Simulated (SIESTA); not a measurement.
A self-consistent single point of a (110) slab of W (cut from a parent of space group no. 229; 3 atoms in the cell) with SIESTA.

Level of theory: GGA PBE, numerical atomic orbitals DZP, PseudoDojo PBE standard norm-conserving potentials (rewritten from UPF to PSML) (SIESTA).

The change in words: vacuum of 3 angstrom (first run: 14 Å). Reference geometry:
```yaml
crystal:
  lattice:
    - [2.72296, 0.00000, 0.00000]
    - [-3.63061, 2.56723, 0.00000]
    - [0.00000, 0.00000, 18.44660]
  atoms:
    - { symbol: W, position: [0.00000, 0.00000, 0.37947] }
    - { symbol: W, position: [0.00000, 0.50000, 0.50000] }
    - { symbol: W, position: [0.00000, 0.00000, 0.62053] }
```

Reference input (self-consistent single point, DFT, GGA PBE, numerical atomic orbitals DZP, PseudoDojo PBE standard norm-conserving potentials (rewritten from UPF to PSML)): XC.functional = GGA; XC.authors = PBE; potentials = PseudoDojo PBE standard; PAO.BasisSize = DZP; PAO.EnergyShift = 0.01 Ry; MeshCutoff = 350 Ry; kgrid.MonkhorstPack = 9 9 1; OccupationFunction = FD; ElectronicTemperature = 1160.45 K; MaxSCFIterations = 150; SCF.Mixer.Method = Broyden; SCF.Mixer.Weight = 0.2. This run's input differs from it in these lines:

```diff
@@ -13,3 +13,3 @@
     -3.630609000    2.567229000    0.000000000
-     0.000000000    0.000000000   18.446601000
+     0.000000000    0.000000000    7.446590000
 %endblock LatticeVectors
@@ -17,5 +17,5 @@
 %block AtomicCoordinatesAndAtomicSpecies
-     0.000000000    0.000000000    7.000005468  1
-     0.907652500    1.283614500    9.223300500  1
-     0.000000000    0.000000000   11.446595532  1
+     0.000000000    0.000000000    1.499996410  1
+     0.907652500    1.283614500    3.723295000  1
+     0.000000000    0.000000000    5.946593590  1
 %endblock AtomicCoordinatesAndAtomicSpecies
```

Output, abridged:

```
        iscf     Eharris(eV)        E_KS(eV)     FreeEng(eV)     dDmax    Ef(eV) dHmax(eV)
   scf:    1    -6177.523919    -6185.795944    -6185.884228  1.073797 -2.054224  5.541930
   scf:    2    -6187.706159    -6186.793642    -6186.881056  0.114174 -2.343776  3.776314
   scf:    3    -6188.027055    -6187.570634    -6187.658335  0.232680 -2.938370  1.536801
   scf:    4    -6187.628329    -6187.616672    -6187.704244  0.015409 -2.971943  0.262311
   scf:    5    -6187.622259    -6187.620816    -6187.708835  0.012439 -2.991520  0.067412
   [... 2 lines left out ...]
   scf:    8    -6187.621022    -6187.621037    -6187.709256  0.000697 -2.998923  0.006426
   scf:    9    -6187.621038    -6187.621037    -6187.709257  0.000179 -2.999189  0.005469
   scf:   10    -6187.621035    -6187.621037    -6187.709259  0.000141 -2.999541  0.000994
   scf:   11    -6187.621038    -6187.621037    -6187.709259  0.000084 -2.999663  0.000660
SCF Convergence by DM+H criterion
max |DM_out - DM_in|         :     0.0000839848
max |H_out - H_in|      (eV) :     0.0006596160
SCF cycle converged after 11 iterations

Using DM_out to compute the final energy and forces

siesta: E_KS(eV) =            -6187.6210

siesta: E_KS - E_eggbox =     -6187.6210

siesta: Atomic forces (eV/Ang):
     1   -0.000000    0.000000   -1.371441
     2    0.000000   -0.000000    0.000002
     3   -0.000000    0.000000    1.371439
   Tot   -0.000000    0.000000   -0.000000
   Max    1.371441
   Res    0.646503    sqrt( Sum f_i^2 / 3N )
   Max    1.371441    constrained

Stress tensor Voigt[x,y,z,yz,xz,xy] (kbar):       46.65       40.50       36.57       -0.00        0.00       -8.65
(Free)E + p*V (eV/cell)    -6189.0492
Target enthalpy (eV/cell)    -6187.7093

   [... lines left out ...]
siesta: FreeEng =     -6187.709259
   [... lines left out ...]
siesta:     0.029119   -0.005401    0.000000
siesta:    -0.005401    0.025281    0.000000
siesta:     0.000000   -0.000000    0.022825

siesta: Cell volume =         52.055046 Ang**3

siesta: Pressure (static):
siesta:                Solid            Molecule  Units
siesta:          -0.00028036         -0.00070567  Ry/Bohr**3
siesta:          -0.02574160         -0.06479156  eV/Ang**3
siesta:         -41.24259662       -103.80752801  kBar
```

The run converged in 11 iterations. Against the reference run the free energy falls by 464 meV/atom and the largest force goes from 0.106 to 1.371 eV/Å.

The starting cell has typed, rounded lattice constants, without a prior relaxation at this level. The slab is cut from that crystal, and its faces are unrelaxed. Its lattice was rescaled by up to half a per cent. Spin polarisation is off. Values carry the incompleteness of an atom-centred basis. Forces in this geometry exceed 1 eV/Å.

Cost on one core of a shared machine: roughly 60 s.
